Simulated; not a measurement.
Mg2Sn: uniaxial strain ε_zz = −2.50 %

Base system: Mg2Sn (space group Fm-3m, No. 225; a = 6.818 Å; relaxed with 0.1 eV smearing). Axes: x, y, z lie along the cube axes.

It is then changed as follows: the cell is compressed by 2.50 % along z with no lateral relaxation; the atoms relax in the strained cell.

Computed with PBE, no spin-orbit coupling. Γ-centred 15×15×15 mesh, Fermi–Dirac width 0.1 eV.

The space group becomes I4/mmm (No. 139) (base: Fm-3m (No. 225)) and the shortest interatomic distance shrinks by 0.024 Å, from 2.952 Å to 2.928 Å. The energy goes up by 3.7 meV/atom and the pressure (mean of the normal stresses, compression positive) goes from zero to 1.1 GPa. The band gap remains zero and the stress (xx, yy, zz, yz, xz, xy; compression positive) amounts to (0.7, 0.7, 1.8, 0.0, 0.0, 0.0) GPa.

Final structure:

```
CELL_PARAMETERS angstrom
      0.00000     3.40879     3.32357
      3.40879     0.00000     3.32357
      3.40879     3.40879     0.00000
ATOMIC_POSITIONS crystal
  Mg 0.25000 0.25000 0.25000
  Mg 0.75000 0.75000 0.75000
  Sn 0.00000 0.00000 0.00000
```

Stability against distortions was not tested.
